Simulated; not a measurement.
How the volume per atom of ReS2 (model structure, from the 3R-MoS2 type, R3m, No. 160) moves with the method

No measured value is used here. The relaxations ended in differently shaped layers: the in-plane lattice constant is 3.31 Å with PBE, but 3.06 Å with PBEsol and 3.11 Å with PBE-D3(BJ). The volumes therefore differ by more than the spacing between layers, and the step from PBE to PBE-D3(BJ) is not the usual effect of dispersion alone.

```csv
level (code),value (Å³/atom)
PBE,21.82
PBEsol,17.03
PBE-D3(BJ),…
```

Question: Complete the blanks.

Answer: 
- PBE-D3(BJ), value (Å³/atom): 16.76

Density-functional levels without +SOC have no spin–orbit coupling. PBE, PBEsol, PBE-D3(BJ): the run has no spin polarisation, so it can have missed a magnetic state. The program's density-functional and Hartree–Fock values are scalar-relativistic unless marked +SOC, with PAW data made under PBE.

A model structure was made by putting elements into a prototype or built by hand; it is no filed structure, need not be a known phase, and can be a saddle point held by its symmetry.
